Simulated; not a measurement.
# NaCl₃ (Pm-3n): band-structure transport figures

Input:

```
CELL_PARAMETERS angstrom
      5.40558     0.00000     0.00000
      0.00000     5.40558     0.00000
      0.00000     0.00000     5.40558
ATOMIC_POSITIONS crystal
  Na 0.50000 0.50000 0.50000
  Na 0.00000 0.00000 0.00000
  Cl 0.50000 0.00000 0.75000
  Cl 0.50000 0.00000 0.25000
  Cl 0.75000 0.50000 0.00000
  Cl 0.25000 0.50000 0.00000
  Cl 0.00000 0.75000 0.50000
  Cl 0.00000 0.25000 0.50000
```

Computed with r2SCAN, rigid bands (plane waves, PAW, scalar-relativistic). Condition of this run: functional r2SCAN on the same cell. Cell: cell and atoms relaxed with PBEsol.

The density of states at the Fermi level is 2.26 states/(eV·cell), both spins. The bare Sommerfeld coefficient comes out as 0.67 mJ/(mol of atoms·K²) and the drude plasma energy is 4.8 eV. The root-mean-square Fermi velocity comes out as 7.9e5 m/s and the resistivity times τ comes out as 21 ×10⁻²² Ω·m·s.

A metal at this level (no band gap); rigid bands, thermally averaged at 300 K, both spins. Spin-orbit coupling is left out. τ is one relaxation time for all states.

Computed structure with no diffraction record at hand here (it may be known, metastable or hypothetical): NaCl3 (Pm-3n).
